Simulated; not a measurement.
## How the band gap of zinc-blende KF (model structure) moves with the method

No measured value is used here.

```csv
level (code),value (eV),cell (Å³/atom)
LDA,5.14,23.12
PBE,5.06,26.35
r²SCAN,5.75,25.34
HSE06,6.98,25.78
PBE0,7.81,25.34
```

Computed values are for a static lattice.  LDA, PBE, r²SCAN, HSE06, PBE0: the gap is read on the k mesh or supercell of the run alone and can be too large. Values are at the level's own equilibrium cell; PBE0 at the r²SCAN cell. K meshes differ between the levels. The program's density-functional and Hartree–Fock values are scalar-relativistic unless marked +SOC, with PAW data made under PBE.

A model structure was made by putting elements into a prototype or built by hand; it is no filed structure, need not be a known phase, and can be a saddle point held by its symmetry.

The program is a quantum-chemistry and plane-wave code.
